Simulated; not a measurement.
Data:

```
CELL_PARAMETERS angstrom
      2.69592     0.00000     0.00000
      0.00000     2.69592     0.00000
      1.34796    -1.34796     2.09887
ATOMIC_POSITIONS crystal
  Pt 0.00000 0.00000 0.00000
```

No spin polarisation.

Calculations: PBE, no SOC, earlier PAW set. Settings: 28×28×28 k-points, 0.1 eV Fermi–Dirac smearing.

**Question.** Predict the pressure and band gap.

**Answer.** 
* **Pressure (mean of the normal stresses, compression positive)**: 8.3 GPa
* **Band gap**: zero

The cells carry an imposed strain or load. Stability against distortions was not tested. The final runs are not spin-polarised. The cell was made from Pt in the fcc (Cu type) structure (space group Fm-3m, No. 225) by this change: biaxial strain −4.01 %, plane normal [001], relaxed out of plane.
